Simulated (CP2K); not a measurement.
Worked example: self-consistent single point of Bi2Te3 (R3m, 5 atoms in the cell) in CP2K.

Level of theory: CP2K with PBE, GPW, TZVP-MOLOPT-SR-GTH basis, GTH-PBE potentials (GTH_POTENTIALS).

```
CELL_PARAMETERS angstrom
     10.52558     0.00000     0.00000
      9.60512     4.30459     0.00000
      9.60512     2.05388     3.78299
ATOMIC_POSITIONS crystal
  Bi 0.40163 0.40163 0.40163
  Bi 0.60000 0.60000 0.60000
  Te 0.00000 0.00000 0.00000
  Te 0.21000 0.21000 0.21000
  Te 0.79000 0.79000 0.79000
```

Reference input (self-consistent single point, DFT PBE, GPW, TZVP-MOLOPT-SR-GTH basis, GTH-PBE potentials (GTH_POTENTIALS)): CUTOFF = 400 Ry; REL_CUTOFF = 50 Ry; SMEAR/METHOD = FERMI_DIRAC; ELECTRONIC_TEMPERATURE = 116.05 K; KPOINTS/SCHEME = MONKHORST-PACK 3 3 3; XC_FUNCTIONAL = PBE; Bi/BASIS_SET = TZVP-MOLOPT-SR-GTH; Bi/POTENTIAL = GTH-PBE-q5; Te/BASIS_SET = TZVP-MOLOPT-SR-GTH; Te/POTENTIAL = GTH-PBE-q6; METHOD = GPW; EPS_DEFAULT = 1e-10. This run's input differs from it in these lines:

```diff
@@ -40,3 +40,4 @@
     &KPOINTS
-      SCHEME MONKHORST-PACK 3 3 3
+      SCHEME MONKHORST-PACK 6 6 6
+      GAMMA_CENTERED T
     &END KPOINTS
```

Log, with long lists cut:

```
 SCF WAVEFUNCTION OPTIMIZATION

  Step     Update method      Time    Convergence         Total energy    Change
     1 NoMix/Diag. 0.20E+00      -     0.52987562       -35.7227378018 -3.57E+01
     2 Broy./Diag. 0.20E+00      -     0.06459628       -35.6200032683  1.03E-01
     3 Broy./Diag. 0.20E+00      -     0.37792919       -35.5890951204  3.09E-02
     4 Broy./Diag. 0.20E+00      -     0.01310205       -35.6998704964 -1.11E-01
     5 Broy./Diag. 0.20E+00      -     0.07051532       -35.6497928441  5.01E-02
     6 Broy./Diag. 0.20E+00      -     0.00578905       -35.6404115558  9.38E-03
   [... 18 lines left out ...]
    25 Broy./Diag. 0.20E+00      -     0.00000023       -35.5956404293  2.63E-07
    26 Broy./Diag. 0.20E+00      -     0.00000011       -35.5956399000  5.29E-07
    27 Broy./Diag. 0.20E+00      -     0.00000014       -35.5956398208  7.92E-08
    28 Broy./Diag. 0.20E+00      -     0.00000005       -35.5956397930  2.78E-08
  *** SCF run converged in    28 steps ***

  Overlap energy of the core charge distribution:               0.00000000013112
  Self energy of the core charge distribution:                -76.29838004456829
  Core Hamiltonian energy:                                     15.30144284362441
  Hartree energy:                                              33.51950293983332
  Exchange-correlation energy:                                 -8.11820553194247
  Electronic entropic energy:                                  -0.00000000005357
  Fermi energy:                                                 0.16791517547862

  Total energy:                                               -35.59563979297548
  Total energy (extrapolated to T->0):                        -35.59563979294870

                     Mulliken Population Analysis

   [... lines left out ...]

 STRESS| Analytical stress tensor [bar]
 STRESS|                        x                   y                   z
 STRESS|      x        1.95341509083E+04  -5.12532750468E+02  -3.04770992531E+02
 STRESS|      y       -5.12532750468E+02   2.18207443468E+04  -6.54275894579E+01
 STRESS|      z       -3.04770992531E+02  -6.54275894579E+01   2.18908207747E+04
 STRESS| 1/3 Trace                                             2.10819053433E+04
```

The run converged in 28 iterations. Against the reference run the free energy drops by 7.7 meV/atom, the pressure goes from 2.18 to 2.11 GPa while the xx stress (positive for compression) goes from 1.41 to 1.95 GPa, the largest force goes from 0.358 to 0.429 eV/Å and the gap on the mesh goes from 0.305 to 0.290 eV.

The starting cell has typed, rounded lattice constants, without a prior relaxation at this level. Its lattice was rescaled by up to half a per cent. One atom was moved a little off its site on purpose. Spin-orbit coupling is off. Values carry the incompleteness of an atom-centred basis.

Cost on one core of a shared machine: roughly 3 min.
